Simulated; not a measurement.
# A computed series for SrB6: response to strain

The parent structure is SrB$_{6}$ (space group Pm-3m, No. 221; a = 4.173 Å). Axes: x, y, z lie along the cube axes.

Strains are applied to the cell and any free atomic positions relax; under biaxial strain the out-of-plane vector relaxes too.

All numbers come from PBEsol/PAW, no spin-orbit coupling.

Notes on the quantities. energy relative to the base: free energy F; pressure: mean of the normal stresses, compression positive.

| case | volume per atom | energy relative to the base | pressure | space group |
|---|---|---|---|---|
| base | 10.38 Å³ | 0 meV/atom | 0.0 GPa | Pm-3m (No. 221) |
| biaxial strain −2.11 %, plane normal [001], relaxed out of plane | 9.96 Å³ | +13 meV/atom | 6.8 GPa | P4/mmm (No. 123) |
| biaxial strain +0.65 %, plane normal [110], relaxed out of plane | 10.48 Å³ | +0.9 meV/atom | -1.4 GPa | Cmmm (No. 65) |
| biaxial strain +0.91 %, plane normal [111], relaxed out of plane | 10.49 Å³ | +1.4 meV/atom | -1.6 GPa | R-3m (No. 166) |
| biaxial strain +2.58 %, plane normal [111], relaxed out of plane | 10.71 Å³ | +11 meV/atom | -4.4 GPa | R-3m (No. 166) |

The mesh was chosen for an insulator and is coarse for the gapless case. Whether these cells are dynamically stable was not tested. The final runs are not spin-polarised.
